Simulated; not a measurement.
Monolayer 1T PbI2

These are HSE06, at the PBE geometry (plane waves to 420 eV, PAW) values and carry that method's errors.

Model: 3-atom slab, 6x6x1 mesh, Fermi-Dirac 0.025 eV, dipole correction, single point; on the structure that PBE left under its start's symmetry; no spin, no spin-orbit, no U.

The gap of the slab on its k-mesh comes out as 3.29 eV. The highest filled level below the top vacuum level is 7.07 eV and the cost is about 9 core-minutes (a rough figure).
